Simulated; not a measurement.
Base system: YNbN₃ (space group R3c, No. 161; a = 5.631 Å, c = 14.307 Å (hexagonal axes); weakly magnetic (sensitive to the mesh)).

(Cell as relaxed with PBE. The compound is hypothetical: its elements were put on the sites of a known structure type.)

Levels (PAW): PBE (420 eV, no spin-orbit coupling); PBEsol (420 eV, without spin-orbit coupling).

Each level relaxes its own structure.

```json
[
 {"base": "volume per atom", "PBE": "13.10 Å³", "PBEsol": "12.65 Å³"},
 {"base": "lattice parameter a", "PBE": "5.631 Å", "PBEsol": "5.586 Å"},
 {"base": "band gap", "PBE": "zero", "PBEsol": "zero"},
 {"base": "largest site moment", "PBE": "0.26 μB", "PBEsol": "0.25 μB"}
]
```

It is then changed as follows: a hydrostatic pressure of 1.5 GPa.

| quantity | PBE | PBEsol |
|---|---|---|
| volume per atom | 12.97 Å³ | 12.54 Å³ |
| c/a ratio | 2.529 | 2.503 |

PBE's volume per atom lies 0.43 Å³ above PBEsol's (3.4 %); PBE's c/a ratio lies 0.026 above PBEsol's. Neither level is exact; PBEsol is the comparison here, not a measurement.

The magnetic state is the one reached from the starting moments; another order may lie lower in energy, and small cells can't hold many antiferromagnetic ones. Load acts through the strain it causes; cell and atoms are relaxed under it. Stability against distortions was not tested.
